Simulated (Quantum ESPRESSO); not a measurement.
```xyz
4
Lattice="3.9200 0.0000 0.0000 0.0000 3.9200 0.0000 0.0000 0.0000 3.9200" Properties=species:S:1:pos:R:3 pbc="T T T"
Ti    -0.0247     0.0539     0.0502
Pt     0.0401     1.9149     1.9288
Pt     1.9144     0.0402     1.9319
Pt     1.9903     1.9110     0.0092
```

Level of theory: PBE, PSlibrary ultrasoft (PBE) pseudopotentials (plane waves; Quantum ESPRESSO 7.5).

The set-up and first iterations of a Quantum ESPRESSO log for Pt3Ti (P1, 4 atoms in the cell):

```
     file Ti.pbe-spn-rrkjus_psl.1.0.0.UPF: wavefunction(s)  3S 3D renormalized
     file Pt.pbe-n-rrkjus_psl.1.0.0.UPF: wavefunction(s)  6S renormalized
     G-vector sticks info
     --------------------
     sticks:   dense  smooth     PW     G-vecs:    dense   smooth      PW
     Sum        2885    1049    305               116489    25533    4139

     bravais-lattice index     =            0
     lattice parameter (alat)  =       7.4077  a.u.
     unit-cell volume          =     406.4946 (a.u.)^3
     number of atoms/cell      =            4
     number of atomic types    =            2
     number of electrons       =        42.00
     number of Kohn-Sham states=           25
     kinetic-energy cutoff     =      60.0000  Ry
     charge density cutoff     =     660.0000  Ry
     scf convergence threshold =      1.0E-09
     mixing beta               =       0.7000
     number of iterations used =            8  plain     mixing
   [... lines left out ...]

     ./Ti.pbe-spn-rrkjus_psl.1.0.0.UPF
     Pseudo is Ultrasoft + core correction, Zval = 12.0
     Using radial grid of 1177 points,  6 beta functions with:
     Q(r) pseudized with 0 coefficients

     ./Pt.pbe-n-rrkjus_psl.1.0.0.UPF
     Pseudo is Ultrasoft + core correction, Zval = 10.0
     Using radial grid of 1277 points,  6 beta functions with:
     Q(r) pseudized with 0 coefficients

     atomic species   valence    mass     pseudopotential
     Ti               12.00    47.86700     Ti( 1.00)
     Pt               10.00   195.08400     Pt( 1.00)

     No symmetry found

   Cartesian axes

     site n.     atom                  positions (alat units)
         1        Ti     tau(   1) = (  -0.0062980   0.0137430   0.0128030  )
         2        Pt     tau(   2) = (   0.0102210   0.4885020   0.4920370  )
         3        Pt     tau(   3) = (   0.4883600   0.0102460   0.4928190  )
         4        Pt     tau(   4) = (   0.5077170   0.4875090   0.0023410  )

     number of k points=   112  Gaussian smearing, width (Ry)=  0.0073

     Number of k-points >= 100: set verbosity='high' to print them.

     Dense  grid:   116489 G-vectors     FFT dimensions: (  64,  64,  64)

     Smooth grid:    25533 G-vectors     FFT dimensions: (  40,  40,  40)

     Initial potential from superposition of free atoms

     starting charge      41.9981, renormalised to      42.0000
     Self-consistent Calculation

     iteration #  1     ecut=    60.00 Ry     beta= 0.70

     total energy              =    -315.45643418 Ry
     estimated scf accuracy    <       0.81592875 Ry

     iteration #  2     ecut=    60.00 Ry     beta= 0.70

     total energy              =    -315.80058835 Ry
     estimated scf accuracy    <       3.90612598 Ry

     iteration #  3     ecut=    60.00 Ry     beta= 0.70

     total energy              =    -316.06407027 Ry
     estimated scf accuracy    <       0.64159328 Ry
```

Q: How does the run end?

A: The run converged in 37 iterations. Its thresholds were met; that alone does not show that basis and mesh suffice. Warnings to mind: c_bands:  1 eigenvalues not converged; c_bands:  2 eigenvalues not converged; c_bands:  4 eigenvalues not converged. It ends on: free energy E − TS -4299.9411 eV; Fermi level (on the code's own zero) 17.94 eV; pressure 8.79 GPa; largest force (vector length) 1.560 eV/Å. The log goes on:

```
   [... 32 blocks of this kind left out ...]

     iteration # 36     ecut=    60.00 Ry     beta= 0.70

     total energy              =    -316.03984216 Ry
     estimated scf accuracy    <          1.6E-09 Ry

     iteration # 37     ecut=    60.00 Ry     beta= 0.70
     End of self-consistent calculation

     Number of k-points >= 100: set verbosity='high' to print the bands.

     the Fermi energy is    17.9402 ev

!    total energy              =    -316.03984216 Ry
     estimated scf accuracy    <          1.4E-11 Ry
     smearing contrib. (-TS)   =      -0.00041444 Ry
     internal energy E=F+TS    =    -316.03942772 Ry

     convergence has been achieved in  37 iterations

     Forces acting on atoms (cartesian axes, Ry/au):

     atom    1 type  1   force =     0.00476767   -0.01660450   -0.01392975
     atom    2 type  2   force =    -0.03100919    0.03432150    0.01816338
     atom    3 type  2   force =     0.02660729   -0.05166071    0.01739076
     atom    4 type  2   force =    -0.00036577    0.03394371   -0.02162439

     Total force =     0.090890     Total SCF correction =     0.000008

          total   stress  (Ry/bohr**3)                   (kbar)     P=       87.85
   0.00060954  -0.00009156  -0.00000458           89.67      -13.47       -0.67
  -0.00009156   0.00061685  -0.00000124          -13.47       90.74       -0.18
  -0.00000458  -0.00000124   0.00056519           -0.67       -0.18       83.14

   JOB DONE.
```

For comparison: a first run was changed to give this one (K_POINTS: automatic 5 5 5 0 0 0 → automatic 6 6 6 0 0 0), and from it to this one the free energy stays essentially unchanged (within 1 meV/atom), the pressure hardly changes (8.80 to 8.79 GPa) and the largest force goes from 1.540 to 1.560 eV/Å.

The starting cell has typed, rounded lattice constants, without a prior relaxation at this level. Its atoms were displaced at random from the sites of space group no. 221. Spin-orbit coupling is off. Spin polarisation is off. With a pressure of about 9 GPa the cell is away from its equilibrium volume at this level. Forces in this geometry exceed 1 eV/Å.

The run was DFT, PBE, plane waves, PSlibrary ultrasoft (PBE) pseudopotentials. Main settings of its input:

- ecutwfc: 60 Ry
- ecutrho: 660 Ry
- occupations: smearing
- smearing: gauss
- degauss: 0.0073499 Ry
- potentials: {Ti: Ti.pbe-spn-rrkjus_psl.1.0.0.UPF, Pt: Pt.pbe-n-rrkjus_psl.1.0.0.UPF}
- K_POINTS: automatic 6 6 6 0 0 0
- conv_thr: 1e-09 Ry
- mixing_beta: 0.7
